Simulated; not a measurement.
The reference is W in the bcc (W type) structure (space group Im-3m, No. 229; a = 3.184 Å). Axes: x, y, z lie along the cube axes.

Modification: a pure shear with ε_xz = ε_zx = 0.0086, atoms relaxed at fixed cell.

Levels (PAW): PBE (420 eV, no SOC); PBE+SOC (420 eV, noncollinear with spin-orbit coupling).

The geometry is relaxed with PBE.

- PBE pressure: 0.1 GPa

Task: What does PBE+SOC give at this geometry for the pressure?

Result: The pressure increases by 0.3 GPa to 0.4 GPa.

Single points use the geometry relaxed with PBE. Differences between runs with and without spin-orbit coupling are approximate. The cells carry an imposed strain or load. Stability against distortions was not tested. The runs without spin-orbit coupling are not spin-polarised.
